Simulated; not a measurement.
A bare Rh wire along [100], 45 atoms a period, relaxed period 3.765 Å, atoms relaxed at each strain.

```csv
strain,energy (meV a period),axial force (nN)
-0.015,+100.9,-5.80
+0.015,+100.6,+5.64
```

Level of theory: PBE (plane waves to 420 eV, PAW). Mesh 1×1×16. No spin polarisation, so a magnetic state wasn't tested. It repeats along c; a and b span vacuum. An idealised model, cut from the bulk lattice. Only distortions within the start's symmetry and period were free. Buckling under compression is shut out by symmetry and the short period. Energies are free energies at a Fermi–Dirac width of 0.05 eV, from the unstrained cell.

Largest distance between nuclei across the axis 13.6 Å.

Question: Work out the axial stiffness dF/dε in two ways, and what it means for a modulus.

Answer: From the forces: (+5.64 − (-5.80))/0.030 = 381 nN. From the energies: (E₊ + E₋)/(ε² c) = 0.2015 eV/(0.015² × 3.765 Å) = 237.9 eV/Å = 381 nN. The two agree to within 1 %. A modulus needs an area, which is a convention at this size: a disc as wide as the nuclei (13.6 Å) gives 262 GPa, one 2.5 Å wider 187 GPa.
